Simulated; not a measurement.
**Response to strain in GaN**

The parent structure is GaN in the zinc blende structure (space group F-43m, No. 216; a = 4.549 Å). Axes: x, y, z lie along the cube axes.

Strains are applied to the cell and any free atomic positions relax.

Method: PBE, PAW, 420 eV (without spin-orbit coupling).

Candidates:
(a) tensor shear ε_xy = +0.86 %
(b) tensor shear ε_xy = +1.14 %
(c) tensor shear ε_xy = +1.71 %
(d) tensor shear ε_xy = +0.29 %

Base values:

| Item | Result |
|---|---|
| Band gap | 1.54 eV |

Task: Order them by band gap, highest first.

Result: (d) tensor shear ε_xy = +0.29 % (1.52 eV), (a) tensor shear ε_xy = +0.86 % (1.48 eV), (b) tensor shear ε_xy = +1.14 % (1.46 eV), (c) tensor shear ε_xy = +1.71 % (1.41 eV)

Whether these cells are dynamically stable was not tested. This is not the structure that GaN has at room temperature and ambient pressure.
